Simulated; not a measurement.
Cubic perovskite BaZrO3: PBE at its full settings (plane-wave cutoff 520 eV, 8×8×8 k mesh, Fermi–Dirac smearing 0.01 eV, scalar-relativistic PAW data made under PBE) and at cheaper ones, in a cell of 5 atoms with Γ-centred meshes.

```
level and setting                              lattice parameter a (Å)  bulk modulus B0 (GPa)
---------------------------------------------  -----------------------  ---------------------
PBE                                                     4.227                    150
PBE (Γ point alone)                                     4.538                   85.6
PBE (2×2×2 k mesh)                                        [?]                    [?]
PBE (4×4×4 k mesh)                                      4.227                    150
PBE (6×6×6 k mesh)                                      4.227                    150
PBE (Fermi-Dirac smearing of 0.3 eV)                    4.227                    149
```

### Question
Complete the blanks.

### Answer

- PBE (2×2×2 k mesh), lattice parameter a (Å): 4.242
- PBE (2×2×2 k mesh), bulk modulus B0 (GPa): 148

Largest shifts from the full settings: lattice constant a +7.36 % (PBE (Γ point alone)), against a difference of +0.86 % of the full result from the reference 4.191 Å (measured, temperature not stated, no zero-point or thermal correction; as tabulated in Evaestov et al. (2010), arXiv:1010.1170); bulk modulus -43 % (PBE (Γ point alone)), against a difference of -21 % of the full result from the reference 189 GPa (measured, temperature not stated, no zero-point or thermal correction; as tabulated in Sepliarsky et al. (2023), arXiv:2212.03924).

Caveats: the relaxation could not lower the start's symmetry, so the cell can be a saddle point above a distorted one (PBE, PBE (Γ point alone), PBE (2×2×2 k mesh), PBE (4×4×4 k mesh), PBE (6×6×6 k mesh), PBE (Fermi-Dirac smearing of 0.3 eV)). The program's density-functional and Hartree–Fock values are scalar-relativistic unless marked +SOC, with PAW data made under PBE.

Run with cheap settings on purpose, which may leave them unconverged: PBE (2×2×2 k mesh), PBE (4×4×4 k mesh), PBE (6×6×6 k mesh), PBE (Fermi-Dirac smearing of 0.3 eV), PBE (Γ point alone).
